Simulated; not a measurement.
```yaml
crystal:
  lattice:
    - [5.60605, 0.00000, 0.00000]
    - [0.00000, 4.82943, 0.00228]
    - [0.00000, 0.00215, 4.54961]
  atoms:
    - { symbol: B, position: [0.00000, 0.32950, 0.01686] }
    - { symbol: B, position: [0.50000, 0.34573, 0.01008] }
    - { symbol: B, position: [0.25890, 0.82996, 0.00989] }
    - { symbol: B, position: [0.74110, 0.82996, 0.00989] }
    - { symbol: Al, position: [0.25996, 0.16658, 0.49892] }
    - { symbol: Al, position: [0.74004, 0.16658, 0.49892] }
    - { symbol: B, position: [0.50000, 0.66724, 0.47746] }
    - { symbol: Al, position: [0.00000, 0.66713, 0.49495] }
    - { symbol: N, position: [0.00000, 0.32220, 0.34771] }
    - { symbol: N, position: [0.50000, 0.37411, 0.34996] }
    - { symbol: N, position: [0.27829, 0.81736, 0.35200] }
    - { symbol: N, position: [0.72171, 0.81736, 0.35200] }
    - { symbol: N, position: [0.25243, 0.16555, 0.90860] }
    - { symbol: N, position: [0.74757, 0.16555, 0.90860] }
    - { symbol: N, position: [0.50000, 0.66682, 0.86306] }
    - { symbol: N, position: [0.00000, 0.66837, 0.90913] }
```

The mixing enthalpy is taken against the end members in the wurtzite type (which need not be the stable form of BN), relaxed in the same cell and mesh.

Methods: PBE (plane waves to 420 eV, PAW); HSE06 (plane waves to 420 eV, PAW). Geometries and values that name no level are of the first. Spin–orbit coupling is left out; PBE gaps are too small against experiment. Its k-point mesh 3×4×4, Fermi–Dirac width 0.01 eV. HSE06 ran on meshes of its own (2×3×3); its edges and gaps are taken over the mesh and over extra points off it, mostly where PBE has its edges.

**Question.** Give the composition and order of this alloy cell, and its volume, bond lengths, mixing enthalpy and gap.

**Answer.** A 16-atom cell of (B,Al)N started in the wurtzite structure, site fractions B 0.625, Al 0.375, short-range order -0.07 in the first shell of the mixed sites (0 is random, a negative value favours unlike neighbours), space group Pm at the end.
```
Quantity                                                                                           Value
----------------------------------------------------------  --------------------------------------------
volume per atom                                                                                  7.70 Å³
B–N bonds                                                   1.647 Å on average, from 1.506 to 1.754 (20)
Al–N bonds                                                  1.825 Å on average, from 1.778 to 1.884 (12)
mixing enthalpy per site of the mixed sublattice                                                 629 meV
departure of the mean lattice parameter from Vegard's line                                        +0.8 %
PBE gap over the mesh and listed points off it                                                   4.55 eV
HSE06 gap (2×3×3 mesh)                                                                           5.89 eV
```
